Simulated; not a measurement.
A 97-atom cell of C interstitial started as a split pair with N in wurtzite GaN, charge 0, off equilibrium (a step of a relaxation). Method: PBE, PAW (plane waves to 420 eV). 2×2×2 shifted k-points, no spin polarisation. The relaxation began from host sites, with small random moves. Other starts of this defect can end lower.

```
97
Lattice="9.655 0.000 0.000 0.000 11.149 0.000 0.000 0.000 10.486" Properties=species:S:1:pos:R:3 pbc="T T T"
Ga     0.019     1.918     5.149
Ga    -0.135     4.066     2.814
Ga     1.773     0.703     2.643
Ga     1.628     4.701     5.296
N     -0.028     3.856     4.739
N      1.638     0.916     4.593
N      1.559     4.660     1.993
Ga     0.021     1.731    10.229
Ga    -0.008     3.719     7.843
Ga     1.651     0.906     7.757
Ga     1.567     4.608    10.497
N      0.016     1.858     7.156
N     -0.019     3.670     9.820
N      1.715     0.850     9.687
N      1.619     4.658     7.254
Ga     0.004     7.451     5.252
Ga     0.041     9.299     2.610
Ga     1.620     6.532     2.623
Ga     1.629    10.202     5.229
N     -0.012     7.443     1.983
N      0.012     9.305     4.579
N      1.619     6.537     4.602
N      1.722    10.033     1.935
Ga    -0.001     7.433    10.496
Ga     0.013     9.290     7.860
Ga     1.612     6.509     7.890
Ga     1.658    10.191    10.454
N      0.003     7.430     7.226
N      0.014     9.291     9.834
N      1.603     6.487     9.862
N      1.627    10.184     7.183
Ga     3.232     1.876     5.223
Ga     3.156     3.698     2.627
Ga     4.823     0.936     2.604
Ga     4.815     4.649     5.250
N      3.240     1.846     1.958
N      3.197     3.735     4.599
N      4.840     0.944     4.574
N      4.789     4.624     1.987
Ga     3.216     1.831    10.458
Ga     3.217     3.714     7.880
Ga     4.831     0.934     7.859
Ga     4.812     4.626    10.503
N      3.248     1.875     7.181
N      3.202     3.703     9.854
N      4.843     0.920     9.830
N      4.822     4.644     7.226
Ga     3.234     7.440     5.254
Ga     3.301     9.206     2.617
Ga     4.838     6.474     2.632
Ga     4.843    10.240     5.238
N      3.254     7.373     1.968
N      3.254     9.289     4.591
N      4.838     6.505     4.607
N      4.850    10.232     1.958
Ga     3.231     7.402    10.483
Ga     3.241     9.281     7.854
Ga     4.831     6.497     7.873
Ga     4.844    10.211    10.467
N      3.225     7.423     7.224
N      3.257     9.250     9.819
N      4.839     6.479     9.843
N      4.840    10.228     7.208
Ga     6.418     1.893     5.257
Ga     6.410     3.746     2.624
Ga     7.876     0.916     2.718
Ga     7.995     4.710     5.314
N      6.418     1.881     1.959
N      6.433     3.736     4.600
N      8.028     0.939     4.628
N      7.932     4.795     1.997
Ga     6.448     1.851    10.455
Ga     6.425     3.725     7.892
Ga     8.039     0.925     7.781
Ga     8.051     4.627    10.510
N      6.427     1.879     7.207
N      6.429     3.711     9.862
N      7.989     0.896     9.723
N      8.017     4.665     7.265
Ga     6.428     7.460     5.259
Ga     6.443     9.319     2.614
Ga     7.997     6.607     2.641
Ga     8.063    10.210     5.240
N      6.403     7.487     1.972
N      6.446     9.313     4.585
N      8.034     6.552     4.615
N      8.079    10.267     1.967
Ga     6.438     7.426    10.485
Ga     6.446     9.297     7.864
Ga     8.045     6.519     7.892
Ga     8.060    10.235    10.457
N      6.434     7.441     7.230
N      6.454     9.280     9.836
N      8.052     6.496     9.857
N      8.058    10.204     7.194
N     -0.352     2.310     2.368
C      0.267     1.436     1.661
```

Task: Which atoms (counted from 1) feel the largest forces, and how much energy is released by the end of this relaxation?

Result: 
```
atom     Fx     Fy     Fz  size (eV/Å)
----  -----  -----  -----  -----------
N96   -0.73  -0.44   0.72         1.11
C97    0.57   0.21  -0.29         0.67
Ga2    0.45   0.42  -0.23         0.66
N70   -0.09  -0.13   0.29         0.32
N68   -0.28   0.05  -0.12         0.31
```
Relaxation lowers the energy by 0.48 eV.
